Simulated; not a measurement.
Band offsets of CaTiO3 less SrTiO3 at a (001) junction, both in the cubic perovskite type (CaTiO3 held in this type, which need not be the stable form; untilted and non-polar, as the cell's symmetry holds it, where a distortion can lie lower) on the lattice of SrTiO3, plain interfaces, from a 4/4 superlattice relaxed at PBE. Every level ran on that geometry; hybrids on coarser meshes.

Levels used, each named beside its values: PBE (plane waves to 420 eV, PAW); HSE06 (plane waves to 420 eV, PAW). Geometries and values that name no level are of the first. No spin–orbit coupling; the runs are not spin-polarised; PBE gaps are too small against experiment. Its k-point mesh 6×6×1, Fermi–Dirac width 0.01 eV. HSE06 ran on meshes of its own (5×5×5, 4×4×1); its edges and gaps are taken over the mesh and over extra points off it, mostly where PBE has its edges.

```csv
level,valence offset (eV),conduction offset (eV),alignment
PBE,+0.09,–,–
"HSE06 edges, PBE line-up",(withheld),(withheld),(withheld)
HSE06,(withheld),(withheld),–
```

### Question
Fill in the missing entries.

### Answer

- HSE06 edges, PBE line-up, valence offset (eV): +0.14
- HSE06 edges, PBE line-up, conduction offset (eV): +0.14
- HSE06 edges, PBE line-up, alignment: type II
- HSE06, valence offset (eV): +0.11
- HSE06, conduction offset (eV): +0.11

Against the last row, PBE's valence offset differs by -0.02 eV (PBE less that row).
